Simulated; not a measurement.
The reference is Cu3Au in the Cu3Au type structure (space group Pm-3m, No. 221; a = 3.735 Å; relaxed with 0.1 eV smearing). Axes: x, y, z lie along the cube axes.

Method: r2SCAN, PAW, cutoff 500 eV, scalar-relativistic without spin-orbit coupling.

The change: the cell is compressed by 1.26 % along x with no lateral relaxation, atoms relaxed at fixed cell.

### Question
What does the calculation give for the stress and energy relative to the base after the change?

### Answer
The stress (xx, yy, zz, yz, xz, xy; compression positive) is (2.7, 1.8, 1.8, 0.0, 0.0, 0.0) GPa; the energy goes up by 1.3 meV/atom.

The cells carry an imposed strain or load. Stability against distortions was not tested. All final runs are without spin polarisation.
